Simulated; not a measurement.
# A computed series for ZnCu2GeS4: response to strain

Consider ZnCu2GeS4 (space group I-4, No. 82; a = 5.360 Å, c = 10.651 Å). Axes: x, y, z lie along a, b, c of the conventional cell.

Strains are applied to the cell and any free atomic positions relax.

All numbers come from PBE (PAW, no spin-orbit coupling), earlier PAW set.

Notes on the quantities. pressure: mean of the normal stresses, compression positive.

```csv
variant,electron mass,volume per atom,band gap,pressure
base,"0.10 mₑ along c, 0.11 mₑ across (at Γ)",19.12 Å³,0.47 eV,0.00 GPa
uniaxial strain ε_yy = +2.58 %,"0.096 mₑ along x, 0.11 mₑ along y, 0.086 mₑ along z (at Γ)",19.62 Å³,0.36 eV,-1.75 GPa
uniaxial strain ε_zz = +2.98 %,[?],19.69 Å³,[?],[?]
tensor shear ε_yz = −0.66 %,"0.10 mₑ along z, 0.11 mₑ across (at Γ)",19.12 Å³,0.46 eV,0.00 GPa
```

Question: Complete the table.

Answer: 
- uniaxial strain ε_zz = +2.98 %, electron mass: 0.084 mₑ along z, 0.090 mₑ across (at Γ)
- uniaxial strain ε_zz = +2.98 %, band gap: 0.37 eV
- uniaxial strain ε_zz = +2.98 %, pressure: -2.02 GPa

Effective masses come from finite differences of ±0.01 Å⁻¹. Stability against distortions was not tested. All final runs are without spin polarisation.
